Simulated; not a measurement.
## C on the N site + 1 H in metastable zinc-blende AlN

Method: PBE, PAW (plane waves to 420 eV). A 2×2×2 supercell of 64 sites was used; the energies come from a 2×2×2 shifted sampling of its zone. Sites at the start: the N site; H at the bond centre. Energies of charged states are corrected for periodic images (point charge plus alignment at distant sites). Dielectric constants: PBE linear response of the host. Host gap at this level: 3.31 eV. These values are not converged in cell size to better than tenths of an eV. PBE underestimates the host's gap, which shifts levels and can delocalise carriers. Spin–orbit coupling is left out. Each state is the lowest found from its start.

Formation energies E_f are given with the Fermi level at the valence-band maximum. Chemical conditions: Al-rich (Δμ(N) = -2.69 eV, Δμ(H) = -0.003 eV, Δμ(C) = -0.21 eV, bounded by AlH3 (R-3c), Al4C3 (R-3m); only phases computed here count, gases as isolated molecules at 0 K). Reference phases: C: graphite, H: H2 molecule in a box, N: N2 molecule in a box.

```
charge         moment (μB)  largest move off a lattice site (Å)  image correction with alignment (eV)  E_f, Al-rich (eV)
------  ------------------  -----------------------------------  ------------------------------------  -----------------
+1†                    1.0                                 0.16                                  0.24                  –
0       not spin-polarised                                 0.12                                  0.00               1.05
```

† Not settled in this cell, so no level is given: charge +1: level within 0.1 eV of a band edge or past it.

No other site or start that was run ended lower by more than 0.1 eV.
